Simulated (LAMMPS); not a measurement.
Molecular dynamics of a symmetric tilt boundary about [001] in Fe (bcc), boundary plane (410).

Method: classical MD, pair style eam/fs, file Fe_mm.eam.fs; code LAMMPS.

Σ17, energy 1.08 J/m² at 0 K; heated in steps, 60 ps sampled at each, free outer surfaces; steps at which the grains lost their order are left out. The model starts from bcc grains, though real iron is fcc over the upper part of this temperature range.

```tsv
T (K)	disordered width (Å)	disordered share in the grains
906	0.6	0.00
1268	1.2	0.00
1449	(withheld)	0.00
1630	(withheld)	0.01
```

Question: Fill in the missing entries.

Answer: 
- 1630, disordered width (Å): 5.8
- 1449, disordered width (Å): 2.5
